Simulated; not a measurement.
**Ag2O, pressure series**

Consider Ag$_{2}$O (space group Pn-3m, No. 224; a = 4.7067 Å).

Cell and atoms are relaxed at each pressure.

Level of theory: plane-wave PAW DFT at the PBEsol level (unnamed code 420 eV), without spin-orbit coupling.

Problem. Only one of these has a band gap at this level of theory. Which?
A. pressure −1 GPa
B. pressure 0.9 GPa
C. pressure 9 GPa

Solution. C, pressure 9 GPa. Computed: pressure −1 GPa: zero; pressure 0.9 GPa: zero; pressure 9 GPa: 0.15 eV

A case with no gap was solved on a k-mesh chosen for an insulator, which is coarse for it. Load acts through the strain it causes; cell and atoms are relaxed under it. No phonon test of stability was made. No other phases were tried under pressure. The final runs are not spin-polarised. Real Ag2O is a semiconductor at ambient pressure: the zero gaps near zero pressure are the functional's error, not a property of the material.
